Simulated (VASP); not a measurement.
## ZrC: transverse stress against strain

ZrC (rock salt, Fm-3m, 13.069 Å³/atom and stress up to 0.18 GPa in the relaxed cell, cube axes along x, y and z) under an equal strain ε along x and y, with z held. PBE in VASP (plane waves, PAW), 600 eV, 16×16×16 Γ-centred mesh, Methfessel-Paxton smearing 0.10 eV; ions are relaxed, or left where forces stay under 0.02 eV/Å, within the symmetry of each cell. Stress is positive for a compressed cell.

Here s stands for strain and y for stress zz.

| strain (%) | stress zz (GPa) |
|---|---|
| -1.50 | 3.16 |
| -1.00 | 2.03 |
| -0.50 | 0.92 |
| 0.00 | -0.18 |
| 0.50 | -1.24 |
| 1.00 | -2.28 |
| 1.50 | -3.28 |
| 3.00 | ? |

Question: Using a straight line, estimate the missing y at s = 3.00 from the other rows, showing the fit.

Answer: Means: s 0, y -0.124. About the means, the sum of products is -15.050 and the sum of squares of s is 7.0000; the slope is their ratio. Least squares gives y = -0.124 - 2.1500·s. Residuals (row less fit): 0.059, 0.004, -0.031, -0.056, -0.041, -0.006, 0.069; standard error 0.053 (degrees of freedom: 5). The slope gives the elastic constant 2C12 = about 220 GPa. At the withheld row, y = -0.124 - 2.1500 × 3.0 = -6.574 GPa. The calculation gives -6.04 GPa, 0.534 GPa above the prediction (5.8 % of the range of y in the table). The row lies outside the fitted rows, so this is an extrapolation. From the scatter of the fitted rows alone, a prediction at this place has a standard error of 0.083 GPa, so the miss is 6.4 times that.

A polynomial of degree 2 through the 12 other runs of the series gives -6.14 there, so most of the miss is curvature that the fit leaves out. In a metal these values are sensitive to mesh and smearing; energies are taken to zero smearing, stresses follow the free energy. The runs aren't spin-polarised. Rows are the converged runs of the series near zero and its far end, less any whose ions stayed unrelaxed beside relaxed ones; series whose fitted rows scatter by over a few per cent of the range, as at a crossing or softening among them, aren't shown in this form. Most that stay on the fit to the last digits aren't either.
